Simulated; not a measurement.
Functionals compared on the (101) surface of NbP in its 1x1 cell (cut with top plane P, bottom plane P), outermost plane spacing 1.07 Å in the ideal cut, in the program (plane waves, PAW). The structure was relaxed with PBE; the other rows are single points on it, each with its references at the same level. Cutoff 420 eV (500 eV for r2SCAN). The surface energy is the mean of two unlike faces.

Slab: 16 atoms, Nb8P8, 12.0 Å thick at the start; k 12x7x1, smearing 0.1 eV, dipole-corrected; all atoms relaxed; held to the part of the start's symmetry that mesh and held atoms allow; no spin, no spin-orbit, no U. These notes are the PBE run's.

| functional | surface energy (J/m²) | work function of the top face (eV) | rough cost of the single point |
|---|---|---|---|
| PBE | 2.40 | 4.97 | – |
| LDA | 2.82 | 5.21 | about 2.1 core-minutes (a rough figure) |
| PBEsol | 2.70 | 5.03 | about 2.4 core-minutes (a rough figure) |
| RPBE | … | … | very roughly 2.2 core-minutes |
| r2SCAN | 2.55 | 5.04 | roughly 4 core-minutes |

Complete the blanks.


- RPBE, surface energy (J/m²): 2.20
- RPBE, work function of the top face (eV): 4.86

The program is a quantum-chemistry and plane-wave code.
